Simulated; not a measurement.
# Several settings converged on KNbO3 (Amm2, 5 atoms in the cell)

```
KNbO3
1.0
    4.01838     0.00000     0.00000
    0.00000     2.88219     2.89245
    0.00000    -2.88219     2.89245
K Nb O
1 1 3
Direct
  0.50000   0.52059   0.52059
  0.00000   0.99964   0.99964
  0.00000   0.53341   0.02871
  0.00000   0.02871   0.53341
  0.50000   0.03430   0.03430
```

Base method: PBEsol, default PAW files made with PBE (plane waves).

Base settings: basis.ecutwfc = 420 eV; kpoints.mp_grid.grid = 6 6 6; hamiltonian.xc = pbesol; hamiltonian.pseudopotentials = {kind: paw} (the program's default PAW files); scf.occupations.method = fixed.

The count of work is k-points × plane waves × bands × iterations; it is no time. Core times come from one kind of shared machine, to one figure; runs under 30 s give none.

**The cutoff for other potential files**

Level: DFT, PBEsol, plane waves, harder PAW files (source: dft) made with PBE.

In this ladder: hamiltonian.pseudopotentials = {kind: paw, source: dft}.

The second cell is the first with its lattice scaled by 0.98.

The mesh stays at the base's, so the ladder's end is converged at best in this setting alone.

The first pressure column holds the program's estimate of the finite-basis (Pulay) stress, which hides part of the cutoff error; the other is without it.

Only quantities that move along the ladder and can be compared are tabulated.

| basis.ecutwfc | free energy less the last step's (meV/atom) | energy of the compressed cell less the first (meV/atom) | pressure (GPa) | pressure without the Pulay estimate (GPa) | largest difference of a force vector from the last step's (eV/Å) | count of work / last |
|---|---|---|---|---|---|---|
| 420 eV | 1195.84 | -10.03 | -6.96 | -60.97 | 0.177 | 0.099 |
| 510 eV | 331.27 | -8.26 | -6.70 | -26.92 | 0.012 | 0.15 |
| 650 eV | 35.13 | -10.10 | -7.06 | -10.25 | 0.005 | 0.21 |
| 790 eV | 2.16 | -9.96 | -7.02 | -7.31 | 0.000 | 0.28 |
| 930 eV | 0.40 | -9.95 | -7.02 | -7.02 | 0.000 | 0.36 |
| 1115 eV | 0.25 | -9.96 | -7.02 | -7.03 | 0.000 | 0.46 |
| 1395 eV | 0.11 | -9.96 | -7.02 | -7.02 | 0.000 | 0.66 |
| 1860 eV | 0.00 | -9.96 | -7.02 | -7.02 | 0.000 | 1.0 |

Coarsest basis.ecutwfc that holds the energy of the compressed cell less the first within 1 meV/atom of the last step, with all finer ones: 650 eV, at 0.21 of the last step's count of work; the step before is off by 1.7 meV/atom.

Coarsest basis.ecutwfc that holds the pressure without the Pulay estimate within 0.1 GPa of the last step, with all finer ones: 930 eV, at 0.36 of the last step's count of work; the step before is off by 0.29 GPa.

Coarsest basis.ecutwfc that holds the pressure within 0.2 GPa of the last step, with all finer ones: 650 eV, at 0.21 of the last step's count of work; the step before is off by 0.32 GPa.

The energy difference between the two cells stays within 1 meV/atom of the last step's from 650 eV on, the total only from 930 eV on: much of the error is common to both cells and cancels.

At the lowest cutoff the pressure without the Pulay estimate lies 54.0 GPa under the last step's, the usual sign of Pulay stress in an incomplete plane-wave basis.

**The density cutoff**

The mesh stays at the base's, so the ladder's end is converged at best in this setting alone.

Only quantities that move along the ladder and can be compared are tabulated.

| basis.ecutrho_ratio | free energy less the last step's (meV/atom) | pressure (GPa) |
|---|---|---|
| 2 | -2.30 | -6.59 |
| 3 | 0.09 | -7.03 |
| 4 | 0.00 | -7.02 |
| 5 | 0.00 | -7.02 |
| 6 | 0.00 | -7.02 |
| 8 | 0.00 | -7.02 |
| 10 | 0.00 | -7.02 |
| 12 | 0.00 | -7.02 |
| 16 | 0.00 | -7.02 |

Coarsest basis.ecutrho_ratio that holds the pressure within 0.05 GPa of the last step, with all finer ones: 3; the step before is off by 0.43 GPa.

Coarsest basis.ecutrho_ratio that holds the free energy within 0.5 meV/atom of the last step, with all finer ones: 3; the step before is off by 2.3 meV/atom.

**The relaxed cell against the cutoff**

On KNbO₃ (Amm2, 5 atoms in the cell): atoms on their sites.

In this ladder: relax = cell and atoms.

The mesh stays at the base's, so the ladder's end is converged at best in this setting alone.

Only quantities that move along the ladder and can be compared are tabulated.

```csv
basis.ecutwfc,relaxed volume (Å³/atom),relaxation steps,core time / last (rough)
210 eV,12.830,30,0.8
250 eV,12.448,35,1
295 eV,12.838,24,1.0
355 eV,12.861,14,0.7
420 eV,12.847,8,0.5
505 eV,12.843,7,0.5
630 eV,12.843,7,0.7
840 eV,12.843,7,1
```

Coarsest basis.ecutwfc that holds the relaxed volume within 0.026 Å³/atom of the last step, with all finer ones: 295 eV; the step before is off by 0.39 Å³/atom.

On the base run: the starting cell comes from a database of computed structures (which also holds hypothetical and non-ambient phases and stackings), without a prior relaxation at this level. Its lattice was rescaled by up to half a per cent. One atom was moved a little off its site on purpose.

Keys are those of the program.
